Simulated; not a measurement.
Response to strain in YN

Start from YN in the rock salt structure (space group Fm-3m, No. 225).

```yaml
crystal:
  lattice:
    - [0.00000, 2.44783, 2.44783]
    - [2.44783, 0.00000, 2.44783]
    - [2.44783, 2.44783, 0.00000]
  atoms:
    - { symbol: N, position: [0.00000, 0.00000, 0.00000] }
    - { symbol: Y, position: [0.50000, 0.50000, 0.50000] }
```

Cartesian axes are those of the cell as printed.

Strains are applied to the cell and any free atomic positions relax; under biaxial strain the out-of-plane vector relaxes too; under stress the whole cell relaxes.

Method: r2SCAN (plane waves to 500 eV, PAW, scalar-relativistic without spin-orbit coupling).

Candidates:
(a) isotropic strain −1.87 %
(b) biaxial strain +2.71 %, plane normal [001], relaxed out of plane
(c) uniaxial strain ε_zz = −1.10 %
(d) uniaxial stress, 5 GPa compression along x

Notes on the quantities. energy relative to the base: free energy F.

**Question.** Order them by energy relative to the base, lowest first.

**Answer.** (c) uniaxial strain ε_zz = −1.10 % (+1.9 meV/atom), (d) uniaxial stress, 5 GPa compression along x (+3.4 meV/atom), (b) biaxial strain +2.71 %, plane normal [001], relaxed out of plane (+23 meV/atom), (a) isotropic strain −1.87 % (+26 meV/atom)

Stability under load was not tested beyond the relaxation.

The program is a first-principles code.
